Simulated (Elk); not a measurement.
**Several settings converged on Be (P-3m1, 2 atoms in the cell)**

```
Be
1.0
    1.13928    -1.97328     0.00000
    1.13928     1.97328     0.00000
    0.00000     0.00000     3.56210
Be
2
Direct
  0.33333   0.66667   0.26404
  0.66667   0.33333   0.75000
```

Base method: PBE, all-electron FP-LAPW, Elk's shipped species files, APW+lo basis with extra local orbitals (Elk).

Base settings: xctype = 20; rgkmax = 8; stype = 3; swidth = 0.00367493 Ha; ngridk = 8 8 4; gmaxvr = 16 1/bohr; nxlo = 2; lorbcnd = true; lmaxi = 2.

**Shifted k-point meshes**

In this ladder: vkloff = 0.5 0.5 0.5.

Only quantities that move along the ladder and can be compared are tabulated.

| ngridk | free energy less the last step's (meV/atom) |
|---|---|
| 3 3 2 | -173.71 |
| 4 4 3 | -47.98 |
| 6 6 3 | -44.69 |
| 7 7 4 | -14.08 |
| 9 9 5 | 0.99 |
| 10 10 6 | -3.36 |
| 13 13 7 | 0.00 |

Coarsest ngridk that holds the free energy within 5 meV/atom: not settled: the last two steps still differ by 3.4 meV/atom, over half the tolerance, so the ladder does not show it.

**The k-point mesh at a smearing width of 0.3 eV**

In this ladder: swidth = 0.0110248 Ha.

Only quantities that move along the ladder and can be compared are tabulated.

```csv
ngridk,free energy less the last step's (meV/atom)
6 6 3,43.85
7 7 4,35.35
8 8 5,2.44
10 10 6,6.69
12 12 7,-1.99
15 15 8,0.00
```

Coarsest ngridk that holds the free energy within 5 meV/atom of the last step, with all finer ones: 12 12 7; the step before is off by 6.7 meV/atom.

**The width of Methfessel-Paxton smearing**

In this ladder: stype = 1; ngridk = 13 13 7.

Narrow widths need finer meshes than wide ones, so the last steps can hold mesh noise.

Only quantities that move along the ladder and can be compared are tabulated; pressure and forces are left out, as mesh noise rules them at narrow widths.

| swidth | total energy (no entropy term) less the last step's (meV/atom) |
|---|---|
| 0.0367493 Ha | -14.43 |
| 0.0183747 Ha | -0.78 |
| 0.0110248 Ha | -0.66 |
| 0.00367493 Ha | 0.00 |

Widest swidth that holds the total energy (no entropy term) within 2 meV/atom of the last step, with all finer ones: 0.0183747 Ha; the step before is off by 14 meV/atom.

On the base run: the starting cell has typed, rounded lattice constants, without a prior relaxation at this level. Its lattice was rescaled by up to half a per cent. One atom was moved a little off its site on purpose. Values depend on the basis (sphere radii, cutoffs, local orbitals), which need not be converged. Without a gap this mesh is coarse (it stands for a supercell whose shortest vector is 14 Å).

Left out of this page: 2 runs of the series outside the window shown, repeating another row's setting, or not comparable.
